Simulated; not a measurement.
Lattice parameter a of SiRh (P2₁3, No. 198; start mp-1483) at several levels of theory

No measured value is used here.

| level (code) | value (Å) |
|---|---|
| LDA | 4.645 |
| PBE | 4.718 |
| PBEsol | 4.672 |
| PBE-D3(BJ) | 4.668 |
| PBE-D4 | 4.666 |

LDA, PBE, PBEsol, PBE-D3(BJ), PBE-D4: the relaxation could not lower the start's symmetry, so the cell can be a saddle point above a distorted one. The program's density-functional and Hartree–Fock values are scalar-relativistic unless marked +SOC, with PAW data made under PBE.

A start named mp-… is a Materials Project structure, which can be a computed phase never made.

The program is a first-principles code.
